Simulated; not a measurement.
Structure of liquid or glassy (it is in mid-quench) Ge12Sb12Te30N3 (periodic cell): The frame is taken from the quench, at a set temperature of 797 K (mean kinetic temperature of the ramp that ends there 930 K), run with the CHGNet potential and a short-range wall. N atoms were pushed apart under 1.9 Å during the dynamics, to hinder bonds among them. The volume is set by the preparation, not predicted. It is a model cell: composition and starting density were chosen by hand, and all elements were melted together. Levels lie close to the Fermi energy in this frame, and no moments were tried. The stretch lasted under a few ps.

```xyz
57
Lattice="12.1028 0.0000 0.0000 0.0000 12.1028 0.0000 0.0000 0.0000 12.1028" Properties=species:S:1:pos:R:3 pbc="T T T"
Ge     3.3720     8.2957     0.7488
Ge     9.6390     4.6559    10.2409
Ge     1.8611    11.3762    11.1905
Ge     5.9106     8.9188    11.1057
Ge     7.3692    10.7205     8.3088
Ge    10.6681     7.0932     6.8460
Ge     9.2945    11.0838     0.9770
Ge     8.5649     5.8863     2.0229
Ge     0.8847     8.5913     9.0249
Ge     9.5040     9.7398     3.7917
Ge     0.1884     3.4790    10.6250
Ge     7.9338     1.1182     6.4865
Sb     9.1903     1.9778     2.2033
Sb     6.4362     9.8443     4.5864
Sb     7.0531     0.2535     3.1081
Sb     1.4695     6.6259     3.8728
Sb     4.7200    11.6642    11.3956
Sb     5.2367     2.1723     0.5509
Sb     3.6427     3.5281     4.2942
Sb     0.4606    10.1711     6.8002
Sb     4.5504    11.1794     6.5475
Sb     1.2592     0.4268     3.8003
Sb     3.4016     6.8058    10.4701
Sb     5.4532     3.3703     9.4179
Te     3.4741     8.9372     5.0154
Te     6.6959     3.7856     2.7635
Te     4.0674     3.8092     6.9790
Te     9.0050    11.3894     9.9586
Te     4.1629     5.9237     2.9645
Te     5.4836     7.4230     8.5298
Te     2.7420     2.4060     1.7410
Te     7.4884     3.5524     7.1354
Te    10.8999     3.7252     0.7530
Te     0.0246     0.3429     1.0779
Te     1.5111     6.1518     0.7533
Te     6.4896     6.4429    11.3535
Te     2.9432     3.2355    10.5198
Te     9.6391     7.7347     0.5531
Te     9.6910     9.9956     6.7934
Te    10.8371     3.9437     8.1138
Te     2.5183     1.4538     6.5039
Te     3.5786    10.3285     9.2512
Te     0.4684     8.6676    11.8050
Te     0.1921     9.3228     4.1119
Te     8.7995     6.9743     8.8965
Te    10.8415     0.3548     5.7675
Te     1.1066     5.1700     8.5812
Te     8.9763     3.7057     4.4620
Te     0.2281    11.8606     9.2247
Te     7.8580     2.1108    10.9180
Te     0.8189     3.7108     4.7828
Te     7.5212     7.2093     4.3730
Te     6.7443     8.8520     1.9307
Te     3.5117    11.2413     2.9153
N     11.9082     8.2483     7.5731
N      9.2707    11.6786     2.7486
N      6.5133    11.9257     7.1187
```

Computed with PBE-D3(BJ), scalar-relativistic without spin-orbit coupling, PAW (unnamed code default set, large-core Te) (plane waves to 420 eV). Sampling: one k-point at (1/4, 1/4, 1/4); Fermi-Dirac width 0.1 eV; no spin polarisation, though the count of electrons is odd. One k-point is coarse where levels lie close to the Fermi energy, as here: forces can move by some tenths of an eV/Å on a denser mesh.

### Question
What static pressure (without the ions' kinetic part) does the frame have on this sampling and cutoff?

### Answer
1.47 GPa

### Question
Give the forces on the atoms.

### Answer

| atom | Fx | Fy | Fz |
|---|---|---|---|
| Ge1 | 0.03 | 0.37 | 0.13 |
| Ge2 | -1.50 | 0.77 | 1.05 |
| Ge3 | -0.17 | -0.01 | 0.92 |
| Ge4 | -0.15 | 1.04 | -0.39 |
| Ge5 | -1.65 | -0.89 | -1.33 |
| Ge6 | -0.75 | -0.62 | -0.41 |
| Ge7 | 0.41 | -0.67 | -0.55 |
| Ge8 | 0.00 | -0.20 | 0.26 |
| Ge9 | 0.71 | -0.78 | 0.39 |
| Ge10 | 0.03 | 0.40 | -0.22 |
| Ge11 | 0.42 | -0.49 | -0.64 |
| Ge12 | -0.58 | -1.49 | -0.56 |
| Sb13 | 0.06 | -0.53 | -0.24 |
| Sb14 | 0.16 | 0.14 | 0.16 |
| Sb15 | 0.26 | -0.13 | -0.06 |
| Sb16 | -0.02 | -0.29 | -0.04 |
| Sb17 | 0.32 | 0.14 | 0.68 |
| Sb18 | 0.49 | 0.29 | -0.16 |
| Sb19 | 0.12 | -0.69 | -1.24 |
| Sb20 | 1.16 | 0.27 | -0.42 |
| Sb21 | 0.05 | 1.55 | 0.63 |
| Sb22 | -0.84 | 0.33 | -0.14 |
| Sb23 | 0.38 | -0.05 | -0.31 |
| Sb24 | 1.79 | 0.11 | 0.11 |
| Te25 | -0.55 | -0.65 | -0.46 |
| Te26 | -0.69 | -0.32 | -0.33 |
| Te27 | 0.18 | 0.74 | 1.12 |
| Te28 | 1.32 | 0.89 | 1.28 |
| Te29 | 0.25 | 0.57 | -0.17 |
| Te30 | -0.01 | 0.22 | -0.09 |
| Te31 | -0.93 | -0.33 | 0.12 |
| Te32 | -0.20 | 1.01 | 0.48 |
| Te33 | 0.27 | 1.05 | 0.54 |
| Te34 | -0.29 | -0.37 | -0.36 |
| Te35 | -0.19 | -0.19 | 0.48 |
| Te36 | 0.06 | -2.02 | 0.61 |
| Te37 | -0.25 | -0.51 | 0.87 |
| Te38 | 0.43 | 0.90 | -0.16 |
| Te39 | -1.53 | -0.30 | -0.27 |
| Te40 | -0.26 | -1.54 | -1.59 |
| Te41 | -0.10 | -0.74 | 0.29 |
| Te42 | -0.09 | -0.33 | -1.15 |
| Te43 | -0.04 | 0.23 | 0.30 |
| Te44 | -0.35 | 0.07 | -1.26 |
| Te45 | 0.12 | 0.51 | -0.23 |
| Te46 | -0.29 | 0.95 | -0.12 |
| Te47 | 0.85 | 0.73 | 0.35 |
| Te48 | 1.03 | 0.58 | 0.62 |
| Te49 | -0.71 | 0.64 | 0.36 |
| Te50 | 0.15 | -0.01 | -0.26 |
| Te51 | -0.53 | 0.56 | -0.10 |
| Te52 | 0.72 | -1.09 | 0.50 |
| Te53 | -0.55 | 0.41 | -0.59 |
| Te54 | 0.97 | -0.63 | -0.23 |
| N55 | 1.07 | 0.17 | 0.76 |
| N56 | -1.21 | -0.24 | 1.05 |
| N57 | 0.63 | 0.50 | 0.03 |
(forces in eV/Å)
